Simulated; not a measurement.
Start of a relaxation of (ZnO)6/(TiC)6 rock salt (001) superlattice on ZnO (ZnO held in this type, which need not be the stable form):

```
CELL_PARAMETERS angstrom
      3.06177     0.00000     0.00000
      0.00000     3.06177     0.00000
      0.00000     0.00000    26.03100
ATOMIC_POSITIONS crystal
  Zn 0.00000 0.00000 0.00000
  O  0.50000 0.50000 0.00000
  Zn 0.50000 0.50000 0.08317
  O  0.00000 0.00000 0.08317
  Zn 0.00000 0.00000 0.16634
  O  0.50000 0.50000 0.16634
  Zn 0.50000 0.50000 0.24951
  O  0.00000 0.00000 0.24951
  Zn 0.00000 0.00000 0.33268
  O  0.50000 0.50000 0.33268
  Zn 0.50000 0.50000 0.41585
  O  0.00000 0.00000 0.41585
  Ti 0.00000 0.00000 0.49918
  C  0.50000 0.50000 0.49918
  Ti 0.50000 0.50000 0.58268
  C  0.00000 0.00000 0.58268
  Ti 0.00000 0.00000 0.66618
  C  0.50000 0.50000 0.66618
  Ti 0.50000 0.50000 0.74967
  C  0.00000 0.00000 0.74967
  Ti 0.00000 0.00000 0.83317
  C  0.50000 0.50000 0.83317
  Ti 0.50000 0.50000 0.91667
  C  0.00000 0.00000 0.91667
```

Method: PBE (plane waves to 420 eV, PAW). Spin–orbit coupling is left out; the runs are not spin-polarised. Its k-point mesh 12×12×2, Fermi–Dirac width 0.05 eV.

Held fixed: cell quantities a, b, angles; free forces relaxed under 0.02 eV/Å.

Question: What does it relax into, and how much energy is released?

Answer: The energy falls by 0.029 eV, and the end has space group P4/nmm, which the start had and the run cannot lower.

```
CELL_PARAMETERS angstrom
      3.06177     0.00000     0.00000
      0.00000     3.06177     0.00000
      0.00000     0.00000    26.03106
ATOMIC_POSITIONS crystal
  Zn 0.00000 0.00000 0.99908
  O  0.50000 0.50000 0.00103
  Zn 0.50000 0.50000 0.08344
  O  0.00000 0.00000 0.08285
  Zn 0.00000 0.00000 0.16624
  O  0.50000 0.50000 0.16639
  Zn 0.50000 0.50000 0.24961
  O  0.00000 0.00000 0.24946
  Zn 0.00000 0.00000 0.33241
  O  0.50000 0.50000 0.33300
  Zn 0.50000 0.50000 0.41677
  O  0.00000 0.00000 0.41482
  Ti 0.00000 0.00000 0.49995
  C  0.50000 0.50000 0.49966
  Ti 0.50000 0.50000 0.58320
  C  0.00000 0.00000 0.58250
  Ti 0.00000 0.00000 0.66629
  C  0.50000 0.50000 0.66616
  Ti 0.50000 0.50000 0.74956
  C  0.00000 0.00000 0.74969
  Ti 0.00000 0.00000 0.83265
  C  0.50000 0.50000 0.83335
  Ti 0.50000 0.50000 0.91590
  C  0.00000 0.00000 0.91619
```
